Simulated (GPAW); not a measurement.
A band-structure calculation of YOs₂Si₂ (I4/mmm, 5 atoms in the cell) with GPAW.

Method: GPAW with LDA (Perdew-Wang 92), real-space grid, GPAW PAW datasets LDA (gpaw-data 1.0.1).

```xyz
5
Lattice="-2.0677 2.0677 4.8454 2.0677 -2.0677 4.8454 2.0677 2.0677 -4.8454" Properties=species:S:1:pos:R:3 pbc="T T T"
Y      0.0000     0.0000     0.0000
Os     0.0000     2.0677     2.4227
Os     2.0677     0.0000     2.4227
Si     0.0000     0.0000     3.6340
Si     0.0000     0.0000     6.0567
```

Reference input (self-consistent single point, DFT LDA (Perdew-Wang 92), real-space grid, GPAW PAW datasets LDA (gpaw-data 1.0.1)): mode = fd; h = 0.2 Å; xc = LDA; kpts = 6 6 6; mesh shift (steps) = 0 0 0; occupations.name = methfessel-paxton; occupations.width = 0.2 eV; occupations.order = 0; nbands = -9; convergence.forces = 0.001 eV/Å; symmetry.symmorphic = false; symmetry.tolerance = 0.0005. This run's input differs from it in these lines:

```diff
@@ -1,2 +1,3 @@
 from ase import Atoms
+from ase.dft.bandgap import bandgap
 from gpaw import GPAW
@@ -17,3 +18,3 @@
             xc='LDA',
-            kpts={'size': (6, 6, 6), 'gamma': True},
+            kpts=(3, 3, 3),
             occupations={'name': 'methfessel-paxton', 'width': 0.2, 'order': 0},
@@ -33 +34,8 @@
 
+path = atoms.cell.bandpath(npoints=50)
+nscf = calc.fixed_density(kpts=path, symmetry='off', nbands=33, convergence={'bands': 28}, eigensolver={'name': 'davidson', 'niter': 3})
+bs = nscf.band_structure()
+print('Path:', path.path)
+bandgap(nscf)
+bandgap(nscf, direct=True)
+
```

The program printed (abridged):

```
     iter     time        total  log10-change:
                         energy   eigst   dens  force
iter:   1 --:--:--   -46.244095
iter:   2 --:--:--   -46.566507   +0.08  -1.28
iter:   3 --:--:--   -46.627660   -0.40  -1.29
iter:   4 --:--:--   -46.229111   -0.54  -1.30
iter:   5 --:--:--   -46.575198   -0.39  -1.64
iter:   6 --:--:--   -46.521292   -1.19  -1.68
iter:   7 --:--:--   -46.713522   -1.07  -1.68
iter:   8 --:--:--   -46.223650   -0.87  -1.55
iter:   9 --:--:--   -46.229244   -1.83  -2.28
iter:  10 --:--:--   -46.230584c  -2.14  -2.47
iter:  11 --:--:--   -46.236430c  -1.82  -2.48
iter:  12 --:--:--   -46.235064c  -2.59  -2.45
   [... lines left out ...]
iter:  14 --:--:--   -46.235339c  -3.01  -2.48
   [... 15 lines left out ...]
iter:  30 --:--:--   -46.233461c  -4.75  -3.52
iter:  31 --:--:--   -46.233454c  -5.30  -3.66
iter:  32 --:--:--   -46.233422c  -5.47  -3.72
iter:  33 --:--:--   -46.233438c  -5.40  -3.98
iter:  34 --:--:--   -46.233452c  -6.16  -4.04c
iter:  35 --:--:--   -46.233445c  -6.79  -4.10c
iter:  36 --:--:--   -46.233414c  -5.97  -4.13c
iter:  37 --:--:--   -46.233428c  -6.51  -4.33c
iter:  38 --:--:--   -46.233428c  -7.25  -4.59c
iter:  39 --:--:--   -46.233432c  -7.56c -4.59c
iter:  40 --:--:--   -46.233433c  -7.53c -4.62c -3.24c
Converged after 40 iterations.

Dipole moment: (-1.099602, -1.099602, 1.703407) |e|*Ang

Energy contributions relative to reference atoms: (reference = -1045019.615690)

Kinetic:        +25.852845
Potential:      -23.035217
External:        +0.000000
XC:             -48.817799
Entropy (-ST):   -0.054491
Local:           -0.206017
SIC:             +0.000000
--------------------------
   [... lines left out ...]
Free energy:    -46.260679
Fermi level: 10.29531
No gap
   [... lines left out ...]
  width: 0.2000  # eV
  order: 0

Eigensolver

Densities:
  Coarse grid: 20*20*16 grid
  Fine grid: 40*40*32 grid
  Total Charge: 0.000000

Density mixing:
  Method: separate
  Backend: pulay
  Linear mixing parameter: 0.05
  old densities: 5
  Damping of long wavelength oscillations: 50

Hamiltonian:
  XC and Coulomb potentials evaluated on a 40*40*32 grid
  Interpolation: tri-quintic (5. degree polynomial)
  Poisson solver: FastPoissonSolver using
    Stencil: 12*3+1=37 point O(h^6) finite-difference Laplacian
    FFT axes: [np.int64(0), np.int64(1), np.int64(2)]
    FST axes: []

Number of atoms: 5
Number of atomic orbitals: 45
Number of bands in calculation: 33
Number of valence electrons: 47
Bands to converge: 28

Traceback (most recent call last):
   [... frames left out ...]
ValueError: could not broadcast input array from shape (1,20,20,20) into shape (1,20,20,16)
```

The self-consistent run converged after 40 iterations; the program then stopped at the start of the band step, so there are no bands along the path. With symmetry on, the density had been put on a symmetrized 20×20×20 grid, while the band step with symmetry='off' set up a 20×20×16 grid, and the density could not be copied over. 

The starting cell comes from a database of published, mostly measured structures (it also holds non-ambient and calculated ones), without a prior relaxation at this level. Spin-orbit coupling is off.

Cost on one core of a shared machine: roughly 2 min.
